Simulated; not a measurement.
Al (fcc), Σ5 (310) [001] symmetric tilt. One Li atom replaces one Al atom in a bicrystal of 28 atoms (one solute to 26 Å² of one boundary, a high coverage); atoms relaxed, cell held. Energies count from the site farthest from both boundaries, which lies only 4.3 Å away; negative means that the solute is drawn to the site. The cell is neutral. k-points: Γ-centred 5×8×2 mesh; occupations: Fermi-Dirac, 0.10 eV; spin polarisation not allowed. Spin-orbit coupling is left out.

Sites tried, by distance from the nearest boundary plane (Å): 0.00, 0.00, 1.30, 1.79.

Q: Does Li segregate by PBE, and with what energy at each site?

A: 0.00 Å: -0.21 eV; 0.00 Å: 0.09 eV; 1.30 Å: 0.05 eV; 1.79 Å: -0.03 eV. The most favoured site tried binds it by 0.21 eV.
